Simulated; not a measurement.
A periodic model of silicon, As on a Si site: The frame is taken from a snapshot of dynamics held at 600 K (mean kinetic temperature of the stretch 574 K), run with the CHGNet potential and a short-range wall. The name is that of the starting crystal, which the dynamics can distort; the cell is held at a set size, which can lie a per cent or two off the relaxed lattice, and any defect was built in by hand and is neutral. The stretch lasted under a few ps.

```yaml
crystal:
  lattice:
    - [10.97225, 0.00000, 0.00000]
    - [0.00000, 10.97225, 0.00000]
    - [0.00000, 0.00000, 10.97225]
  atoms:
    - { symbol: Si, position: [0.99345, 0.98510, 0.25178] }
    - { symbol: Si, position: [0.11326, 0.38109, 0.11486] }
    - { symbol: Si, position: [0.98577, 0.25388, 0.98471] }
    - { symbol: Si, position: [0.09993, 0.14260, 0.37814] }
    - { symbol: Si, position: [0.22963, 0.99934, 0.98917] }
    - { symbol: Si, position: [0.37600, 0.36106, 0.37358] }
    - { symbol: Si, position: [0.23626, 0.24890, 0.23824] }
    - { symbol: Si, position: [0.35990, 0.12599, 0.13139] }
    - { symbol: Si, position: [0.98653, 0.99083, 0.72719] }
    - { symbol: Si, position: [0.13495, 0.37812, 0.63474] }
    - { symbol: Si, position: [0.99907, 0.28571, 0.50448] }
    - { symbol: Si, position: [0.11395, 0.12178, 0.84191] }
    - { symbol: Si, position: [0.24248, 0.00477, 0.49241] }
    - { symbol: Si, position: [0.37191, 0.37375, 0.88960] }
    - { symbol: Si, position: [0.25801, 0.23591, 0.74485] }
    - { symbol: Si, position: [0.38777, 0.11263, 0.61417] }
    - { symbol: Si, position: [0.99484, 0.50882, 0.24207] }
    - { symbol: Si, position: [0.11802, 0.85146, 0.13440] }
    - { symbol: Si, position: [0.01382, 0.74216, 0.99754] }
    - { symbol: Si, position: [0.12149, 0.61929, 0.36971] }
    - { symbol: Si, position: [0.24674, 0.51912, 0.00270] }
    - { symbol: Si, position: [0.35108, 0.87691, 0.36505] }
    - { symbol: Si, position: [0.25392, 0.73564, 0.24810] }
    - { symbol: Si, position: [0.39438, 0.62990, 0.12476] }
    - { symbol: Si, position: [0.00832, 0.50814, 0.76013] }
    - { symbol: Si, position: [0.14775, 0.87628, 0.62087] }
    - { symbol: Si, position: [0.00449, 0.75631, 0.50595] }
    - { symbol: Si, position: [0.13010, 0.63430, 0.87012] }
    - { symbol: Si, position: [0.24509, 0.50037, 0.50810] }
    - { symbol: Si, position: [0.38706, 0.87311, 0.88777] }
    - { symbol: Si, position: [0.26674, 0.74876, 0.76010] }
    - { symbol: Si, position: [0.38380, 0.61923, 0.62846] }
    - { symbol: Si, position: [0.49391, 0.98864, 0.23926] }
    - { symbol: Si, position: [0.61157, 0.37652, 0.13855] }
    - { symbol: Si, position: [0.47788, 0.24036, 0.01503] }
    - { symbol: Si, position: [0.63118, 0.13068, 0.38033] }
    - { symbol: Si, position: [0.76400, 0.99803, 0.98692] }
    - { symbol: Si, position: [0.85040, 0.40815, 0.36780] }
    - { symbol: Si, position: [0.75156, 0.25143, 0.24348] }
    - { symbol: Si, position: [0.87362, 0.13955, 0.10509] }
    - { symbol: Si, position: [0.50162, 0.98937, 0.75287] }
    - { symbol: Si, position: [0.61074, 0.36241, 0.63233] }
    - { symbol: Si, position: [0.49865, 0.23782, 0.50086] }
    - { symbol: Si, position: [0.61224, 0.11373, 0.89755] }
    - { symbol: Si, position: [0.74851, 0.01433, 0.51036] }
    - { symbol: Si, position: [0.85329, 0.35932, 0.87171] }
    - { symbol: Si, position: [0.72681, 0.23821, 0.76343] }
    - { symbol: Si, position: [0.87130, 0.14564, 0.64583] }
    - { symbol: Si, position: [0.50450, 0.50370, 0.25100] }
    - { symbol: Si, position: [0.64274, 0.88330, 0.11716] }
    - { symbol: Si, position: [0.52666, 0.75278, 0.99977] }
    - { symbol: Si, position: [0.64290, 0.62784, 0.37390] }
    - { symbol: Si, position: [0.74419, 0.47995, 0.99196] }
    - { symbol: Si, position: [0.87643, 0.87701, 0.39508] }
    - { symbol: As, position: [0.77445, 0.74974, 0.23752] }
    - { symbol: Si, position: [0.88368, 0.62204, 0.10353] }
    - { symbol: Si, position: [0.49896, 0.50373, 0.78413] }
    - { symbol: Si, position: [0.62242, 0.87793, 0.62069] }
    - { symbol: Si, position: [0.50125, 0.74866, 0.50154] }
    - { symbol: Si, position: [0.64887, 0.61494, 0.86794] }
    - { symbol: Si, position: [0.73294, 0.50717, 0.52233] }
    - { symbol: Si, position: [0.88621, 0.87058, 0.86704] }
    - { symbol: Si, position: [0.75649, 0.75663, 0.75028] }
    - { symbol: Si, position: [0.87712, 0.62443, 0.64169] }
```

Method: PBE, scalar-relativistic without spin-orbit coupling (plane waves to 420 eV, PAW). Sampling: a 2×2×2 Γ-centred mesh; Fermi-Dirac width 0.02 eV; collinear spin, started from a total moment of 1 μB (the moments died out).

What static pressure (without the ions' kinetic part) does the frame have on this sampling and cutoff?

-0.3 kbar

Which atoms bear the largest forces, and how large is the r.m.s. force component?

Si40 (2.95 eV/Å along [-0.07, -0.73, 0.68]), Si57 (2.92 eV/Å along [-0.10, -0.31, -0.95]), Si3 (2.70 eV/Å along [0.98, 0.00, -0.22]), Si34 (2.59 eV/Å along [0.35, -0.55, -0.76]), Si8 (2.44 eV/Å along [-0.24, -0.94, -0.23]), Si46 (2.33 eV/Å along [0.66, 0.60, -0.44]), Si53 (2.30 eV/Å along [-0.05, 0.42, 0.91]), Si48 (2.24 eV/Å along [0.10, -0.17, -0.98]). The r.m.s. component is 0.93 eV/Å.
